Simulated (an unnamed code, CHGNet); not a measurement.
For Ti5Si3 (P6₃/mcm, No. 193), the machine-learned potential CHGNet 0.3.0 (trained on PBE and PBE+U data) gives:

```
Property              Result
-------------------  -------
lattice parameter a  7.470 Å
c axis length        5.170 Å
```

Question: What does r²SCAN-D4 in the unnamed code (plane waves, PAW) give for the same quantities?

Answer: 
- lattice constant a: 7.430 Å (falls by 0.5 %)
- lattice parameter c: 5.096 Å (decreases by 1.4 %)

Changes are worked out from the printed values.

Unless a cell is named, each level is at its own relaxed cell (CHGNet 0.3.0 15.62, r²SCAN-D4 15.23 Å³/atom).

The crystal itself was run without spin with r²SCAN-D4; a magnetic state was not tried in these runs.

The unnamed code's density-functional and Hartree–Fock values are scalar-relativistic unless marked +SOC, with PAW data made under PBE.

The unnamed code is a program for electronic structure.
